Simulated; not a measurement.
A structure of Cu-slab on CaF2(111)-slab (a run towards one local minimum of the spacing) (layers strained to one cell) off equilibrium:

```
CELL_PARAMETERS angstrom
      6.51832     0.00000     0.00000
     -3.25916     5.64503     0.00000
      0.00000     0.00000    34.26400
ATOMIC_POSITIONS crystal
  F  0.00000 0.00000 0.26267
  F  0.33333 0.66667 0.26267
  F  0.66667 0.33333 0.26267
  Ca 0.33333 0.33333 0.28567
  Ca 0.66667 0.00000 0.28567
  Ca 0.00000 0.66667 0.28567
  F  0.33333 0.00000 0.30867
  F  0.66667 0.66667 0.30867
  F  0.00000 0.33333 0.30867
  F  0.33333 0.33333 0.35467
  F  0.66667 0.00000 0.35467
  F  0.00000 0.66667 0.35467
  Ca 0.33333 0.00000 0.37767
  Ca 0.66667 0.66667 0.37767
  Ca 0.00000 0.33333 0.37767
  F  0.00000 0.00000 0.40067
  F  0.33333 0.66667 0.40067
  F  0.66667 0.33333 0.40067
  F  0.33333 0.00000 0.44667
  F  0.66667 0.66667 0.44667
  F  0.00000 0.33333 0.44667
  Ca 0.00000 0.00000 0.46967
  Ca 0.33333 0.66667 0.46967
  Ca 0.66667 0.33333 0.46967
  F  0.33333 0.33333 0.49267
  F  0.66667 0.00000 0.49267
  F  0.00000 0.66667 0.49267
  Cu 0.00000 0.00000 0.55688
  Cu 0.14286 0.42857 0.55688
  Cu 0.28571 0.85714 0.55688
  Cu 0.42857 0.28572 0.55688
  Cu 0.57143 0.71429 0.55688
  Cu 0.71429 0.14286 0.55688
  Cu 0.85714 0.57143 0.55688
  Cu 0.80952 0.76190 0.61703
  Cu 0.95238 0.19048 0.61703
  Cu 0.09524 0.61905 0.61703
  Cu 0.23809 0.04762 0.61703
  Cu 0.38095 0.47619 0.61703
  Cu 0.52381 0.90476 0.61703
  Cu 0.66667 0.33333 0.61703
  Cu 0.76191 0.95238 0.67719
  Cu 0.90476 0.38095 0.67719
  Cu 0.04762 0.80952 0.67719
  Cu 0.19048 0.23809 0.67719
  Cu 0.33333 0.66667 0.67719
  Cu 0.47619 0.09524 0.67719
  Cu 0.61905 0.52381 0.67719
  Cu 0.00000 0.00000 0.73734
  Cu 0.14286 0.42857 0.73734
  Cu 0.28571 0.85714 0.73734
  Cu 0.42857 0.28572 0.73734
  Cu 0.57143 0.71429 0.73734
  Cu 0.71429 0.14286 0.73734
  Cu 0.85714 0.57143 0.73734
```

The numbers are results of PBE+D3(BJ) (plane waves to 420 eV, PAW), not measurements. Spin–orbit coupling is left out. Its k-point mesh 6×6×1, Fermi–Dirac width 0.05 eV. A dipole correction is on.

Task: What forces act on the atoms (eV/Å, in the order given)?

Result: 
| atom | Fx | Fy | Fz |
|---|---|---|---|
| F1 | 0.000 | 0.000 | -0.389 |
| F2 | 0.000 | 0.000 | -0.389 |
| F3 | 0.000 | 0.000 | -0.389 |
| Ca4 | 0.000 | 0.000 | 0.029 |
| Ca5 | 0.000 | 0.000 | 0.029 |
| Ca6 | 0.000 | 0.000 | 0.029 |
| F7 | 0.000 | 0.000 | 0.173 |
| F8 | 0.000 | 0.000 | 0.173 |
| F9 | 0.000 | 0.000 | 0.173 |
| F10 | 0.000 | 0.000 | -0.157 |
| F11 | 0.000 | 0.000 | -0.157 |
| F12 | 0.000 | 0.000 | -0.157 |
| Ca13 | 0.000 | 0.000 | 0.025 |
| Ca14 | 0.000 | 0.000 | 0.025 |
| Ca15 | 0.000 | 0.000 | 0.025 |
| F16 | 0.000 | 0.000 | 0.131 |
| F17 | 0.000 | 0.000 | 0.135 |
| F18 | 0.000 | 0.000 | 0.136 |
| F19 | -0.001 | -0.007 | -0.142 |
| F20 | -0.005 | 0.004 | -0.142 |
| F21 | 0.006 | 0.002 | -0.142 |
| Ca22 | 0.000 | 0.000 | -0.029 |
| Ca23 | 0.000 | 0.000 | 0.004 |
| Ca24 | 0.000 | 0.000 | 0.029 |
| F25 | 0.064 | -0.006 | -0.360 |
| F26 | -0.027 | 0.059 | -0.360 |
| F27 | -0.037 | -0.053 | -0.360 |
| Cu28 | 0.000 | 0.000 | 0.574 |
| Cu29 | -0.027 | -0.027 | 0.174 |
| Cu30 | -0.010 | 0.036 | 0.174 |
| Cu31 | 0.005 | -0.046 | -0.068 |
| Cu32 | 0.037 | -0.009 | 0.174 |
| Cu33 | 0.037 | 0.028 | -0.068 |
| Cu34 | -0.043 | 0.018 | -0.068 |
| Cu35 | 0.010 | -0.011 | 0.028 |
| Cu36 | -0.014 | -0.003 | 0.028 |
| Cu37 | 0.008 | 0.009 | 0.079 |
| Cu38 | 0.005 | 0.014 | 0.028 |
| Cu39 | -0.012 | 0.003 | 0.079 |
| Cu40 | 0.004 | -0.012 | 0.079 |
| Cu41 | 0.000 | 0.000 | -0.062 |
| Cu42 | 0.009 | -0.004 | -0.099 |
| Cu43 | -0.011 | -0.002 | -0.080 |
| Cu44 | -0.001 | 0.010 | -0.099 |
| Cu45 | -0.008 | -0.006 | -0.099 |
| Cu46 | 0.000 | 0.000 | -0.086 |
| Cu47 | 0.004 | 0.011 | -0.080 |
| Cu48 | 0.007 | -0.009 | -0.080 |
| Cu49 | 0.000 | 0.000 | 0.206 |
| Cu50 | -0.003 | 0.002 | 0.210 |
| Cu51 | 0.003 | 0.001 | 0.210 |
| Cu52 | 0.001 | -0.005 | 0.231 |
| Cu53 | 0.000 | -0.003 | 0.210 |
| Cu54 | 0.004 | 0.003 | 0.231 |
| Cu55 | -0.005 | 0.002 | 0.231 |
